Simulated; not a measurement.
# LiF: energy against strain

LiF (rock salt, Fm-3m, 8.415 Å³/atom at rest) under an equal strain ε in the (001) plane with the normal axis free, as in a coherent film. PBE in a plane-wave DFT program (PAW, default set), 420 eV, 14×14×14 Γ-centred mesh, Fermi-Dirac smearing 0.05 eV; ions are relaxed within the symmetry of each cell.

Here s stands for strain and y for E less E0.

| strain (%) | E less E0 (meV/atom) |
|---|---|
| -3.00 | ? |
| -1.50 | 1.45 |
| -1.00 | 0.63 |
| -0.50 | 0.15 |
| 0.00 | 0.00 |
| 0.50 | 0.15 |
| 1.00 | 0.57 |
| 1.50 | 1.27 |

Taking a parabola for y over the 7 complete rows: Least squares gives y = -0.002 - 0.0471·s + 0.6048·s². Residuals (row less fit): 0.021, -0.020, -0.023, 0.002, 0.024, 0.014, -0.018; standard error 0.025 (degrees of freedom: 4). Twice the quadratic coefficient over the volume, 2 × 0.6048 meV × 10⁴ × 0.1602 / 8.415 Å³, is twice the biaxial elastic modulus of this plane = 230 ± 4 GPa.

Q: Estimate the missing y (s = -3.00); what did the run itself give?

A: y = -0.002 - 0.0471 × (-3.0) + 0.6048 × (-3.0)² = 5.583 meV/atom. The calculation gives 6.20 meV/atom, 0.617 meV/atom above the prediction (10.0 % of the range of y in the table). The row lies outside the fitted rows, so this is an extrapolation. From the scatter of the fitted rows alone, a prediction at this place has a standard error of 0.095 meV/atom, so the miss is 6.5 times that.

One order more, fitted to all 13 runs of the series, follows each within 0.01, so the miss is the next term of a smooth law. Rows are the converged runs of the series near zero and its far end; series whose fitted rows scatter by over a few per cent of the range, as at a crossing or softening among them, aren't shown in this form. Most that stay on the fit to the last digits aren't either.
